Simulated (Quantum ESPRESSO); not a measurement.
## A self-consistent single point of LaHfF7 (P2_1, 18 atoms in the cell) with Quantum ESPRESSO

Level of theory: PBEsol, GBRV 1.5 ultrasoft (PBESOL) pseudopotentials (plane waves; Quantum ESPRESSO 7.5).

Input:

```fortran
&CONTROL
    calculation = 'scf'
    prefix = 'scf'
    outdir = './out'
    pseudo_dir = './'
    tprnfor = .true.
    tstress = .true.
/
&SYSTEM
    ibrav = 0
    nat = 18
    ntyp = 3
    ecutwfc = 40
    ecutrho = 320
    occupations = 'smearing'
    smearing = 'fd'
    degauss = 0.00147
/
&ELECTRONS
    conv_thr = 1.0d-10
    mixing_beta = 0.4
/
ATOMIC_SPECIES
La   138.9055  la_pbesol_v1.uspp.F.UPF
Hf   178.4900  hf_pbesol_v1.uspp.F.UPF
F     18.9984  f_pbesol_v1.4.uspp.F.UPF
ATOMIC_POSITIONS {angstrom}
La    2.9656822783    1.1662706439    5.7016778288
La    1.5834057217    4.0704756439    2.5944471713
Hf    4.7053356119    1.2269685284    1.8431500913
Hf   -0.1562476119    4.1311735284    6.4529749087
F     1.9194911954    2.1388308143    3.8787702825
F     2.6295968046    5.0430358143    4.4173547175
F     4.6349672959    5.4075135418    6.4299946425
F    -0.0858792959    2.5033085418    1.8661303575
F     4.8146567079    2.6612392097    6.3154251562
F    -0.2655687079    5.5654442097    1.9806998438
F     1.4100609789    2.9048439251    6.5179335675
F     3.1390270211    0.0006389251    1.7781914325
F     3.0359546111    1.1687682602    8.1589070925
F     1.5131333889    4.0729732602    0.1372179075
F     4.5976288976    1.2720998741    3.8336393625
F    -0.0485408976    4.1763048741    4.4624856375
F     1.0341444678    5.7305773060    6.5409967950
F     3.5149435322    2.8263723060    1.7551282050
K_POINTS {automatic}
3 3 2  0 0 0
CELL_PARAMETERS {bohr}
  11.9375322101     0.0000000000     0.0000000000
   0.0000000000    10.9763041195     0.0000000000
  -3.3410017733     0.0000000000    15.6774041457
```

The program printed (abridged):

```
     Message from routine setup:
     using ibrav=0 with symmetry is DISCOURAGED, use correct ibrav instead
     G-vector sticks info
     --------------------
     sticks:   dense  smooth     PW     G-vecs:    dense   smooth      PW
     Sum        3337    1669    459               198591    70173   10111

     bravais-lattice index     =            0
     lattice parameter (alat)  =      11.9375  a.u.
     unit-cell volume          =    2054.2100 (a.u.)^3
     number of atoms/cell      =           18
     number of atomic types    =            3
     number of electrons       =       144.00
     number of Kohn-Sham states=           86
     kinetic-energy cutoff     =      40.0000  Ry
     charge density cutoff     =     320.0000  Ry
     scf convergence threshold =      1.0E-10
     mixing beta               =       0.4000
     number of iterations used =            8  plain     mixing
     Exchange-correlation= SLA  PW   PSX  PSC
                           (   1   4  10   8   0   0   0)

     crystal axes: (cart. coord. in units of alat)
               a(1) = (   1.000000   0.000000   0.000000 )
               a(2) = (   0.000000   0.919478   0.000000 )
               a(3) = (  -0.279874   0.000000   1.313287 )

     reciprocal axes: (cart. coord. in units 2 pi/alat)
               b(1) = (  1.000000 -0.000000  0.213109 )
               b(2) = (  0.000000  1.087573 -0.000000 )
               b(3) = (  0.000000  0.000000  0.761448 )

     ./la_pbesol_v1.uspp.F.UPF
     Pseudo is Ultrasoft + core correction, Zval = 11.0
     Using radial grid of  995 points,  8 beta functions with:
     Q(r) pseudized with  8 coefficients,  rinner =    1.700   1.700   1.700
                                                       1.700   1.700   1.700
                                                       1.700

     ./hf_pbesol_v1.uspp.F.UPF
     Pseudo is Ultrasoft + core correction, Zval = 12.0
   [... lines left out ...]
        16        F      tau(  16) = (  -0.0076841   0.6611142   0.7064170  )
        17        F      tau(  17) = (   0.1637063   0.9071575   1.0354479  )
        18        F      tau(  18) = (   0.5564199   0.4474182   0.2778390  )

     number of k points=     8  Fermi-Dirac smearing, width (Ry)=  0.0015
                       cart. coord. in units 2pi/alat
        k(    1) = (   0.0000000   0.0000000   0.0000000), wk =   0.1111111
        k(    2) = (   0.0000000   0.0000000  -0.3807241), wk =   0.1111111
        k(    3) = (   0.0000000   0.3625243   0.0000000), wk =   0.2222222
        k(    4) = (   0.0000000   0.3625243  -0.3807241), wk =   0.2222222
        k(    5) = (   0.3333333   0.0000000   0.0710365), wk =   0.2222222
        k(    6) = (   0.3333333   0.0000000  -0.3096877), wk =   0.2222222
        k(    7) = (   0.3333333   0.3625243   0.0710365), wk =   0.4444444
        k(    8) = (   0.3333333   0.3625243  -0.3096877), wk =   0.4444444

     Dense  grid:   198591 G-vectors     FFT dimensions: (  72,  64,  96)

     Smooth grid:    70173 G-vectors     FFT dimensions: (  50,  48,  72)

     Initial potential from superposition of free atoms

     starting charge     139.9412, renormalised to     144.0000

     negative rho (up, down):  3.790E-01 0.000E+00
     Self-consistent Calculation

     iteration #  1     ecut=    40.00 Ry     beta= 0.40
     Davidson diagonalization with overlap
     ethr =  1.00E-02,  avg # of iterations =  2.0

     Threshold (ethr) on eigenvalues was too large:
     Diagonalizing with lowered threshold

     Davidson diagonalization with overlap
     ethr =  7.63E-04,  avg # of iterations =  1.0

     negative rho (up, down):  3.729E-01 0.000E+00

     total energy              =   -1203.50164441 Ry
     estimated scf accuracy    <       1.08071235 Ry

     iteration #  2     ecut=    40.00 Ry     beta= 0.40
     Davidson diagonalization with overlap
     ethr =  7.50E-04,  avg # of iterations =  2.5

     negative rho (up, down):  3.689E-01 0.000E+00

     total energy              =   -1203.65135145 Ry
     estimated scf accuracy    <       0.16102005 Ry

     iteration #  3     ecut=    40.00 Ry     beta= 0.40
     Davidson diagonalization with overlap
     ethr =  1.12E-04,  avg # of iterations =  8.9

     negative rho (up, down):  3.634E-01 0.000E+00

     total energy              =   -1203.65805115 Ry
     estimated scf accuracy    <       0.03348946 Ry

   [... 10 blocks of this kind left out ...]

     iteration # 14     ecut=    40.00 Ry     beta= 0.40
     Davidson diagonalization with overlap
     ethr =  2.97E-12,  avg # of iterations =  4.0

     negative rho (up, down):  3.613E-01 0.000E+00

     total energy              =   -1203.66246855 Ry
     estimated scf accuracy    <          9.7E-10 Ry

     iteration # 15     ecut=    40.00 Ry     beta= 0.40
     Davidson diagonalization with overlap
     ethr =  6.73E-13,  avg # of iterations =  4.1

     negative rho (up, down):  3.613E-01 0.000E+00
     End of self-consistent calculation

          k = 0.0000 0.0000 0.0000 (  8747 PWs)   bands (ev):

   -57.6379 -57.6379 -26.9330 -26.8877 -26.6744 -26.6740 -26.6553 -26.6553
   -26.6544 -26.6534 -18.9235 -18.8701 -18.7667 -18.7630 -18.6946 -18.6590
   -18.2931 -18.2873 -18.2598 -18.2047 -18.1730 -18.0565 -17.8240 -17.8072
   -10.6275 -10.5889 -10.3853 -10.3638 -10.0909  -9.9603  -2.0774  -2.0676
    -2.0150  -1.8549  -1.7876  -1.7279  -1.3116  -1.2376  -1.1887  -1.1703
    -0.8795  -0.7688  -0.7106  -0.5187  -0.4900  -0.3258  -0.2196  -0.2181
    -0.0507  -0.0226   0.0638   0.0835   0.1557   0.2007   0.2785   0.3093
     0.3794   0.4413   0.4493   0.4841   0.5373   0.5462   0.6513   0.7657
     0.7810   0.8027   0.9532   0.9569   1.0477   1.2475   1.2513   1.3530
     8.0733   8.0801   8.0837   8.1204   8.1728   8.1742   8.1762   8.1809
     8.2075   8.2303   8.2397   8.2954   8.2962   8.3126

          k = 0.0000 0.0000-0.3807 (  8756 PWs)   bands (ev):

   -57.6379 -57.6379 -26.9414 -26.8951 -26.6743 -26.6743 -26.6551 -26.6550
   -26.6454 -26.6443 -18.9498 -18.8639 -18.8057 -18.7642 -18.7613 -18.6936
   -18.2956 -18.2895 -18.2454 -18.2114 -18.0020 -17.9885 -17.8659 -17.8235
   -10.6432 -10.5889 -10.4069 -10.3837 -10.0915  -9.9748  -2.0788  -2.0686
    -1.9489  -1.8844  -1.5994  -1.5650  -1.3245  -1.2794  -1.2443  -1.0279
    -0.8445  -0.8325  -0.6331  -0.5281  -0.4499  -0.4313  -0.3834  -0.2845
    -0.1189  -0.0313   0.1206   0.1268   0.1508   0.2101   0.2579   0.3002
     0.4016   0.4062   0.4512   0.4676   0.6246   0.6594   0.6852   0.7054
     0.7786   0.7873   0.8683   0.8787   0.9310   1.2296   1.2380   1.3472
     8.0756   8.0774   8.1348   8.1356   8.1754   8.1760   8.1789   8.1913
     8.2232   8.2302   8.2517   8.2859   8.2982   8.3209

   [... 6 blocks of this kind left out ...]

     the Fermi energy is     4.3953 ev

!    total energy              =   -1203.66246855 Ry
     estimated scf accuracy    <          3.9E-11 Ry
     smearing contrib. (-TS)   =       0.00000000 Ry
     internal energy E=F+TS    =   -1203.66246855 Ry

     The total energy is F=E-TS. E is the sum of the following terms:
   [... lines left out ...]
     atom    7 type  3   force =    -0.00452223    0.00441023   -0.00134050
     atom    8 type  3   force =     0.00452223    0.00441023    0.00134050
     atom    9 type  3   force =    -0.00453252   -0.00332135   -0.00119515
     atom   10 type  3   force =     0.00453252   -0.00332135    0.00119515
     atom   11 type  3   force =     0.00334320   -0.00430659   -0.00127681
     atom   12 type  3   force =    -0.00334320   -0.00430659    0.00127681
     atom   13 type  3   force =     0.00013255   -0.00022397   -0.00574260
     atom   14 type  3   force =    -0.00013255   -0.00022397    0.00574260
     atom   15 type  3   force =    -0.00295896   -0.00012645    0.00394811
     atom   16 type  3   force =     0.00295896   -0.00012645   -0.00394811
     atom   17 type  3   force =     0.00438210    0.00340096   -0.00145718
     atom   18 type  3   force =    -0.00438210    0.00340096    0.00145718

     Total force =     0.021778     Total SCF correction =     0.000022

     negative rho (up, down):  3.613E-01 0.000E+00
          total   stress  (Ry/bohr**3)                   (kbar)     P=       -4.43
  -0.00002864   0.00000000  -0.00000148           -4.21        0.00       -0.22
   0.00000000  -0.00002433   0.00000000            0.00       -3.58        0.00
  -0.00000148   0.00000000  -0.00003745           -0.22        0.00       -5.51

   JOB DONE.
```

The run converged in 15 iterations.

The starting cell comes from a database of computed structures (which also holds hypothetical and non-ambient phases and stackings), without a prior relaxation at this level.

Cost on one core of a shared machine: roughly 5 min.
